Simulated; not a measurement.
BaS3 (P-42₁m, No. 113) was calculated with Hartree–Fock (plane waves, PAW).

Settings: plane-wave cutoff 460 eV, 4×4×6 k mesh (along the axes of the cell as run), Fermi–Dirac smearing 0.01 eV, scalar-relativistic PAW data made under PBE.

Cell (relaxed at this level):

```xyz
8
Lattice="7.2081 0.0000 0.0000 0.0000 7.2081 0.0000 0.0000 0.0000 4.4648" Properties=species:S:1:pos:R:3 pbc="T T T"
Ba     0.0000     0.0000     0.0000
Ba     3.6040     3.6040     0.0000
S      0.0000     3.6040     0.9038
S      3.6040     0.0000     3.5610
S      1.2370     2.3670     2.0074
S      4.8410     1.2370     2.4575
S      2.3670     5.9710     2.4575
S      5.9710     4.8410     2.0074
```

**Question.** Estimate the band gap that the calculation returns.

**Answer.** 
- band gap: 8.96 eV

Note: the volume lies 18 % above that of the published cell.

Spin–orbit coupling is not included.

Computing time: roughly 90 core-minutes.

The program is a code for electronic structure.
